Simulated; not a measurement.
Subject: the energy of one form of C over another. The value is E(A) − E(B), in meV per atom.

A: C (P4₁2₁2), 12 atoms in the cell; this is a structure built by hand that this text hasn't matched to a measured one, k-point mesh 10×10×10 on the run's own vectors.
```
CELL_PARAMETERS angstrom
      3.78574     0.00000     0.00000
      0.00000     3.78574     0.00000
      0.00000     0.00000     4.65517
ATOMIC_POSITIONS crystal
  C  0.92428 0.07572 0.75000
  C  0.42428 0.42428 0.00000
  C  0.07572 0.92428 0.25000
  C  0.57572 0.57572 0.50000
  C  0.62075 0.16667 0.53298
  C  0.33333 0.12075 0.78298
  C  0.37925 0.83333 0.03298
  C  0.66667 0.87925 0.28298
  C  0.12075 0.33333 0.21702
  C  0.83333 0.37925 0.96702
  C  0.87925 0.66667 0.71702
  C  0.16667 0.62075 0.46702
```

B: C (graphite, P6₃/mmc), 4 atoms in the cell, k-point mesh 18×18×6 on the run's own vectors.
```xyz
4
Lattice="2.4650 0.0000 0.0000 -1.2325 2.1347 0.0000 0.0000 0.0000 6.7419" Properties=species:S:1:pos:R:3 pbc="T T T"
C      0.0000     0.0000     1.6855
C      0.0000     0.0000     5.0564
C      0.0000     1.4232     1.6855
C      1.2325     0.7116     5.0564
```

Plane-wave PAW calculations with the program, its default PAW set, cutoff 420 eV, 500 eV for r2SCAN. The structures are at rest with PBE+D3(BJ); other levels are single points on them. Neutral cells; Fermi-Dirac smearing of at most 0.05 eV in the solids, energies taken to zero width. The lattices are those relaxed with PBE+D3(BJ), so at other levels the solids can be strained, which adds to the spread. A dispersion term (D3(BJ), or D4 for r2SCAN) was computed beside these levels and is taken off wherever the name lacks it. Nuclei at rest; no vibrational terms. The structures are the rest points that the relaxations reached, not proven lowest. No phonons were computed, so the higher form may be unstable once its symmetry is let go.

What is the computed value (PBE)?

1010 meV/atom for A less B, so C (graphite, P6₃/mmc) (B) lies lower.

How does the value move with the functional?


```
Level      value (meV/atom)  less PBE
---------  ----------------  --------
r2SCAN                 1048        38
r2SCAN+D4              1034        24
```

The levels span 38 meV/atom, from PBE (1010) to r2SCAN (1048).
